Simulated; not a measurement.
Response to strain in MgS

Consider MgS in the rock salt structure (space group Fm-3m, No. 225; a = 5.230 Å). Axes: x, y, z lie along the cube axes.

Strains are applied to the cell and any free atomic positions relax; under biaxial strain the out-of-plane vector relaxes too.

The values are results of PBE, no SOC, not measurements.

Candidates:
(a) biaxial strain +1.67 %, plane normal [111], relaxed out of plane
(b) biaxial strain +0.42 %, plane normal [111], relaxed out of plane
(c) biaxial strain −0.83 %, plane normal [111], relaxed out of plane

Problem. Order them by out-of-plane strain, highest first.

Solution. (c) biaxial strain −0.83 %, plane normal [111], relaxed out of plane (+0.44 %), (b) biaxial strain +0.42 %, plane normal [111], relaxed out of plane (-0.21 %), (a) biaxial strain +1.67 %, plane normal [111], relaxed out of plane (-0.87 %)

Whether these cells are dynamically stable was not tested.
